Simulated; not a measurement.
Rock-salt LaS, treated with PBE0 (plane waves, PAW).

Input:

Input:
```yaml
crystal:
  lattice:
    - [0.0, 2.9081079234, 2.9081079234]
    - [2.9081079234, 0.0, 2.9081079234]
    - [2.9081079234, 2.9081079234, 0.0]
  atoms:
    - { symbol: La, position: [0.0, 0.0, 0.0] }
    - { symbol: S, position: [0.5, 0.5, 0.5] }
basis:
  ecutwfc: 460
  ecutrho_ratio: 4
  xc_grid: 2
kpoints:
  mp_grid: { grid: [8, 8, 8] }
hamiltonian:
  xc: pbe0
  dispersion: none
  pseudopotentials: { kind: paw }
scf:
  occupations: { method: fermi_dirac, width: 0.05 }
  convergence: { dr2_threshold: 0.0000000002 }
output:
  forces: true
  stress: true
  eigenvalues: true
```

**Question.** How many irreducible k-points, plane waves at Γ does the program set up, and what pressure does the run end with?

**Answer.** 29 irreducible k-points, 1067 plane waves at Γ; P = 2.00 GPa, so the cell is compressed and would expand at this level.

From the output:

```
WARN output.stress: scf.exx.energy_threshold = 1e-6 eV is looser than the 2e-8 eV advised for a stress under a hybrid functional (1e-8 eV for each atom of the …
Crystal: 2 atoms, lattice volume = 49.188 Å³
Basis set: ecut = 460 eV, 1067 PW (Γ), exchange–correlation on 60×60×60 points (8 copies of the dense FFT grid, shifted against one another)
Bands: 13, of which v1, the nominal top of the filled ones, is band 9 counted from 1 (8 counted from 0)
Symmetry: 48 space group operations
Space group: Fm-3m (ITA 225), of the structure as read, at distance tolerance 3.7e-5 Å
k-points: 29 of 512
Functional: x = pbe(κ = 0.804, μ = 0.2195149727645171), c = pbe(β = 0.06672455060314922), warm-up for x = 0.75 pbe(κ = 0.804, μ = 0.2195149727645171) + 0.25 exact, c = pbe(β = 0.06672455060314922)
SCF iter   1: F=—  HF=-7156.485057 eV  |F-HF|=—  |Δ(HF+E_count)|=         —  Δρ=1.27e-3  dr2=5.94e-4
SCF iter   2: F=—  HF=-7156.486358 eV  |F-HF|=—  |Δ(HF+E_count)|=   1.30e-3  Δρ=6.52e-4  dr2=1.42e-4
  ...
SCF 1 converged in 9 iterations: F = -7156.486444 eV  dr2 = 2.85e-12
Crystal: 2 atoms, lattice volume = 49.188 Å³
Initial density: handed on by an earlier stage of this run
Functional: x = 0.75 pbe(κ = 0.804, μ = 0.2195149727645171) + 0.25 exact, c = pbe(β = 0.06672455060314922)
SCF 2 converged in 7 iterations: F = -7160.728543 eV  dr2 = 6.50e-11
Crystal: 2 atoms, lattice volume = 49.188 Å³
Crystal: 2 atoms, lattice volume = 49.188 Å³
SCF iter   7: F=—  HF=-7160.748216 eV  |F-HF|=—  |Δ(HF+E_count)|=   1.07e-8  Δρ=4.86e-7  dr2=2.57e-10
SCF iter   8: F=-7160.748216 eV  HF=-7160.748216 eV  |F-HF|=1.82e-12  |Δ(HF+E_count)|=  6.37e-11  Δρ=6.22e-8  dr2=2.43e-12
SCF 4 converged in 8 iterations: F = -7160.748216 eV  dr2 = 2.43e-12
Free energy (F): -7160.748217 eV
Internal energy: -7160.744037 eV  (E = F + TS)
E sigma→0 (E₀):  -7160.746127 eV
Fermi energy:    12.322016 eV
--- Forces (eV/Å), atoms counted from 1 ---
  atom   1  La    -0.00000000     0.00000000     0.00000000
  atom   2  S      0.00000000     0.00000000    -0.00000000
--- Stress (GPa, compression-positive) ---
        2.000105       0.000000       0.000000
        0.000000       2.000105      -0.000000
       -0.000000       0.000000       2.000105
  P = ⅓ Tr σ = 2.0001 GPa (20.001 kbar)
```

The cell is one volume of an energy–volume scan, off the minimum.

The PAW data were made under PBE.

The program is an electronic-structure code.
